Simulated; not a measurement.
An input (DFT with r2SCAN, PAW potentials and a 500 eV plane-wave cutoff, without spin-orbit coupling, earlier PAW set):

Input:
```yaml
crystal:
  lattice:
    - [4.5169225811, 0, 0]
    - [-2.2584612905, 3.9117697021, 0]
    - [0, 0, 5.2951908896]
  atoms:
    - { symbol: Si, position: [0.3333333333, 0.6666666667, 0.9741342825] }
    - { symbol: Si, position: [0.6666666667, 0.3333333333, 0.4741342825] }
    - { symbol: S, position: [0.3333333333, 0.6666666667, 0.4006657175] }
    - { symbol: S, position: [0.6666666667, 0.3333333333, 0.9006657175] }
basis: { ecutwfc: 500, ecutrho_ratio: 4, xc_grid: 4, fft_grid_basis: typed }
kpoints: { mp_grid: { grid: [9, 9, 6] } }
hamiltonian:
  xc: r2scan
  dispersion: none
  pseudopotentials: { paw: { folder: ./paw }, kind: paw }
scf: { occupations: { method: fermi_dirac, width: 0.05 }, convergence: { dr2_threshold: 0.0000000004 } }
output: { forces: true, stress: true }
checkpoint: { write: state.ck, write_every: 1000 }
```

Problem. Which symmetry and how many k-points will the program report, and about how many plane waves at Γ?

Solution. Space group P63mc (ITA 186) with 12 operations, k-points 48 of 486, and 2365 plane waves at Γ.

Stability against distortions was not tested. The cell was made from SiC by this change: C → S; the result is a hypothetical phase, not in the database extracts checked. SiS changed shape or symmetry markedly on relaxing and may have left the parent's structure type.
